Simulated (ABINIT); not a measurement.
Input and output of a self-consistent single point for TiN2 (I4/mcm, 6 atoms in the cell) (ABINIT).

Level of theory: PBEsol, PAW (JTH v2.0 PBE PAW, files made for PBE) (plane waves; ABINIT 10.0.3).

The change in words: lattice scaled by 0.98. Reference geometry:
```
CELL_PARAMETERS angstrom
     -2.17406     2.17406     2.66190
      2.17406    -2.17406     2.66190
      2.17406     2.17406    -2.66190
ATOMIC_POSITIONS crystal
  Ti 0.25000 0.25000 0.00000
  Ti 0.75000 0.75000 0.00000
  N  0.11252 0.38748 0.50000
  N  0.88748 0.61252 0.50000
  N  0.38748 0.88748 0.27496
  N  0.61252 0.11252 0.72504
```

Reference input (self-consistent single point, DFT, PBEsol, plane waves, PAW (JTH v2.0 PBE PAW, files made for PBE)): pseudos = [Ti.GGA_PBE-JTH.xml, N.GGA_PBE-JTH.xml]; ecut = 60 Ry; pawecutdg = 120 Ry; pawxcdev = 0; ixc = -116133; occopt = 3; tsmear = 0.00367493 Ha; ngkpt = 9 9 9; nshiftk = 1; shiftk = 0 0 0; potentials = JTH v2.0 PBE PAW; nband = 29. This run's input differs from it in these lines:

```diff
@@ -3,7 +3,7 @@
 pseudos "Ti.GGA_PBE-JTH.xml, N.GGA_PBE-JTH.xml"
-acell 7.6851164279 7.6851164279 7.6851164279
+acell 7.5314144251 7.5314144251 7.5314144251
 rprim
-        -0.5345876759    0.5345876759    0.6545471974
-         0.5345876759   -0.5345876759    0.6545471974
-         0.5345876759    0.5345876759   -0.6545471974
+        -0.5345876778    0.5345876778    0.6545471942
+         0.5345876778   -0.5345876778    0.6545471942
+         0.5345876778    0.5345876778   -0.6545471942
 natom 6
@@ -13,8 +13,8 @@
 xcart
-         0.0000000000    0.0000000000    1.3309525000
-         0.0000000000    0.0000000000    3.9928575000
-         1.6848056628    0.4892493372    0.0000000000
-         0.4892493372    1.6848056628    2.6619050000
-         1.6848056628   -0.4892493372    2.6619050000
-         0.4892493372    2.6633043372    0.0000000000
+         0.0000000000    0.0000000000    1.3043335000
+         0.0000000000    0.0000000000    3.9130005000
+         1.6511096270    0.4794643730    0.0000000000
+         0.4794643730    1.6511096270    2.6086670000
+         1.6511096270   -0.4794643730    2.6086670000
+         0.4794643730    2.6100383730    0.0000000000
       Angstrom
```

Output (repeated stretches shortened):

```
--- !BeginCycle
solver: {iscf: 17, nstep: 100, nline: 4, wfoptalg: 10, }
tolerances: {tolvrs: 1.00E-10, }
...

     iter   Etot(hartree)      deltaE(h)  residm     nres2
 ETOT  1  -150.46207174463    -1.505E+02 8.015E+00 5.344E+01
 ETOT  2  -158.48316557160    -8.021E+00 4.804E-01 6.444E+02
 ETOT  3  -157.86775135706     6.154E-01 1.472E-01 3.267E+02
 ETOT  4  -157.52602337014     3.417E-01 1.585E-01 1.225E+02
 ETOT  5  -157.36303478756     1.630E-01 6.010E-02 1.054E+01
   [... 14 lines left out ...]
 ETOT 20  -157.36188401266     1.710E-09 5.102E-04 7.496E-08
 ETOT 21  -157.36188401258     7.276E-11 8.812E-05 2.152E-10
 ETOT 22  -157.36188401259    -2.473E-12 1.698E-04 1.572E-10
 ETOT 23  -157.36188401259    -1.137E-13 6.614E-05 4.847E-11
 At SCF step   23       nres2   =  4.85E-11 < tolvrs=  1.00E-10 =>converged.

 Cartesian components of stress tensor (hartree/bohr^3)
  sigma(1 1)= -3.61514832E-04  sigma(3 2)=  0.00000000E+00
  sigma(2 2)= -3.61514832E-04  sigma(3 1)=  0.00000000E+00
  sigma(3 3)= -2.64743907E-04  sigma(2 1)=  0.00000000E+00

 ----iterations are completed or convergence reached----

 reduced coordinates (array xred) for    6 atoms
       0.250000002190      0.250000002190      0.000000000000
       0.750000002190      0.750000002190      0.000000000000
       0.112520002144      0.387480002236      0.500000000000
       0.887480002236      0.612520002144      0.500000000000
       0.387480002236      0.887480002236      0.274960000091
       0.612520002144      0.112520002144      0.725039999909
 cartesian forces (eV/Angstrom) at end:
   [... lines left out ...]
 Fermi (or HOMO) energy (hartree) =   0.39619   Average Vxc (hartree)=  -0.48798
 Fermi (or HOMO) energy (eV) =  10.78094   Average Vxc (eV)= -13.27873
   [... lines left out ...]
'-kT*entropy'       : -1.06517760449282E-03
total_energy        : -1.57361882374948E+02
total_energy_eV     : -4.28203458623687E+03
...

-Cartesian components of stress tensor (GPa)         [Pressure=  9.6871E+00 GPa]
- sigma(1 1)= -1.06361318E+01  sigma(3 2)=  0.00000000E+00
- sigma(2 2)= -1.06361318E+01  sigma(3 1)=  0.00000000E+00
- sigma(3 3)= -7.78903336E+00  sigma(2 1)=  0.00000000E+00

 Calculation completed.
```

The run converged in 23 iterations. Against the reference run the free energy is nearly the same (within 1 meV/atom), the pressure goes from -9.31 to 9.69 GPa and the largest force goes from 0.107 to 0.417 eV/Å.

The starting cell comes from a database of computed structures (which also holds hypothetical and non-ambient phases and stackings), without a prior relaxation at this level. For this run, on top of that: lattice scaled by 0.98. Spin polarisation is off, so a magnetic state, if there is one, cannot be reached. The potentials were made for another functional than the one used. With a pressure of about 10 GPa the cell is away from its equilibrium volume at this level.

Cost on one core of a shared machine: roughly 7 min.
